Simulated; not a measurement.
Start of a relaxation of fcc Mo, six planes-slab (6 atoms):

```yaml
crystal:
  lattice:
    - [2.82000, 0.00000, 0.00000]
    - [-1.41000, 2.44219, 0.00000]
    - [0.00000, 0.00000, 29.51300]
  atoms:
    - { symbol: Mo, position: [0.33333, 0.66667, 0.30496] }
    - { symbol: Mo, position: [0.66667, 0.33333, 0.38297] }
    - { symbol: Mo, position: [0.00000, 0.00000, 0.46099] }
    - { symbol: Mo, position: [0.33333, 0.66667, 0.53901] }
    - { symbol: Mo, position: [0.66667, 0.33333, 0.61703] }
    - { symbol: Mo, position: [0.00000, 0.00000, 0.69504] }
```

All values below come from PBE+D3(BJ) (plane waves to 420 eV, PAW). Scalar-relativistic, without spin–orbit coupling; the runs are not spin-polarised. Its k-point mesh 21×21×1, Fermi–Dirac width 0.05 eV.

Held fixed: cell quantities c, alpha, beta; free forces relaxed under 0.01 eV/Å.

Problem. What does it relax into, and how much energy is released?

Solution. The energy falls by 0.265 eV, and the end has space group P-3m1, which the start had and the run cannot lower.

```yaml
crystal:
  lattice:
    - [2.72010, 0.00000, 0.00000]
    - [-1.36005, 2.35568, 0.00000]
    - [0.00000, 0.00000, 29.51300]
  atoms:
    - { symbol: Mo, position: [0.33333, 0.66667, 0.29680] }
    - { symbol: Mo, position: [0.66667, 0.33333, 0.37767] }
    - { symbol: Mo, position: [0.00000, 0.00000, 0.45942] }
    - { symbol: Mo, position: [0.33333, 0.66667, 0.54058] }
    - { symbol: Mo, position: [0.66667, 0.33333, 0.62233] }
    - { symbol: Mo, position: [0.00000, 0.00000, 0.70320] }
```
